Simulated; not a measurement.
# HfO2: uniaxial stress, 2 GPa tension along x

Base system: HfO$_{2}$ in the fluorite structure (space group Fm-3m, No. 225; a = 5.0976 Å). Axes: x, y, z lie along the cube axes.

Now apply this change: uniaxial stress, 2 GPa tension along x; all other stress components relax to zero.

The values are results of plane-wave PAW DFT at the PBE level (unnamed code 420 eV), no spin-orbit coupling, not measurements. k-mesh 11×11×11 (Γ-centred); smearing 0.05 eV (Fermi–Dirac).

The volume per atom grows by 0.03 Å³ (11.04 Å³ → 11.07 Å³) and the space group changes from Fm-3m (No. 225) to I4/mmm (No. 139). The energy is nearly the same and the band gap falls by 0.023 eV (3.75 eV → 3.72 eV). The gap character amounts to direct at X and the electron mass remains 1.2 mₑ along k, 0.74 mₑ across (at X). The strain response (xx, yy, zz) is (+0.39, −0.06, −0.06) % and the secant Young's modulus along x amounts to 510 GPa. The mean lateral Poisson ratio amounts to 0.15.

With Hf present, leaving out spin-orbit coupling can change the band edges. Effective masses come from finite differences of ±0.01 Å⁻¹. Along k means along the line from Γ to the band edge. Beyond what the load breaks, stability against distortions was not tested. This is not the structure that HfO2 has at room temperature and ambient pressure. k-point labels follow each cell's own Brillouin zone.
